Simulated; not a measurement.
Consider Zn vacancy in zinc-blende ZnTe, charge state -2. The step: one Zn atom jumps into the vacancy from a nearby Zn site; the atom moves 4.22 Å along (0.00, 0.48, -0.48) of the unit cell; the moving atom starts with neighbours Te at 2.62, 2 Te at 2.70, Te at 2.72 Å and ends with Te at 2.62, Te at 2.69, Te at 2.70, Te at 2.72 Å. DFT values are from the program (plane-wave PAW, 420 eV unless said) in a cell of 64 host sites, spin-restricted, static, with no finite-size correction. The charge state is imposed; whether it is stable for some Fermi level was not computed. Forms of the defect that were not tried may lie lower. For the PBE band: the saddle point's order was not checked, and it lies on a symmetry element of the cell, where a band can be held.

```json
[
 {"Level": "CHGNet universal potential (has no charge state), its own band", "Forward barrier (eV)": "0.45", "Cost of the band or of the saddle's single point": "-"},
 {"Level": "PBE, one k-point at (0.250, 0.250, 0.250), band relaxed", "Forward barrier (eV)": "1.29", "Cost of the band or of the saddle's single point": "about 2.5 core-hours (a rough figure)"},
 {"Level": "PBE, a 2×2×2 k-point mesh shifted by half a step, same geometries", "Forward barrier (eV)": "1.29", "Cost of the band or of the saddle's single point": "about 17 core-minutes (a rough figure)"},
 {"Level": "r2SCAN at 500 eV, one k-point at (0.250, 0.250, 0.250), same geometries", "Forward barrier (eV)": "…", "Cost of the band or of the saddle's single point": "roughly 9 core-minutes"}
]
```

Q: What belongs in the gaps?

A: 
- r2SCAN at 500 eV, one k-point at (0.250, 0.250, 0.250), same geometries, Forward barrier (eV): 1.37

The program is a first-principles code.
